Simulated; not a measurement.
## Response to strain in Ga2O3

The reference is Ga2O3 (space group C2/m, No. 12).

```yaml
crystal:
  lattice:
    - [6.22799, -1.54164, 0.00000]
    - [6.22799, 1.54164, 0.00000]
    - [-1.39171, 0.00000, 5.71014]
  atoms:
    - { symbol: Ga, position: [0.08990, 0.08990, 0.79472] }
    - { symbol: Ga, position: [0.91010, 0.91010, 0.20528] }
    - { symbol: Ga, position: [0.65849, 0.65849, 0.31418] }
    - { symbol: Ga, position: [0.34151, 0.34151, 0.68582] }
    - { symbol: O, position: [0.16348, 0.16348, 0.10915] }
    - { symbol: O, position: [0.83652, 0.83652, 0.89085] }
    - { symbol: O, position: [0.17370, 0.17370, 0.56434] }
    - { symbol: O, position: [0.82630, 0.82630, 0.43566] }
    - { symbol: O, position: [0.49601, 0.49601, 0.25670] }
    - { symbol: O, position: [0.50399, 0.50399, 0.74330] }
```

Cartesian axes are those of the cell as printed.

Strains are applied to the cell and any free atomic positions relax.

Levels (PAW, earlier PAW set): PBE (420 eV, spin-orbit coupling left out); PBEsol (420 eV, no spin-orbit coupling).

The base cell above is that of PBE; each level relaxes its own structures.

```csv
case,"band gap, PBE","band gap, PBEsol"
isotropic strain +4.69 %,1.03 eV,1.23 eV
uniaxial strain ε_xx = +1.29 %,1.92 eV,2.12 eV
tensor shear ε_xy = −0.99 %,2.01 eV,2.22 eV
tensor shear ε_xy = −0.87 %,2.01 eV,2.22 eV
"strain tensor (xx, yy, zz, yz, xz, xy) = (−1.95, +0.62, +0.48, +1.04, −0.22, −0.02) %",2.08 eV,2.30 eV
```

PBE lies below PBEsol in every row, by about 0.2 eV. They put the cases in the same order.

Whether these cells are dynamically stable was not tested.
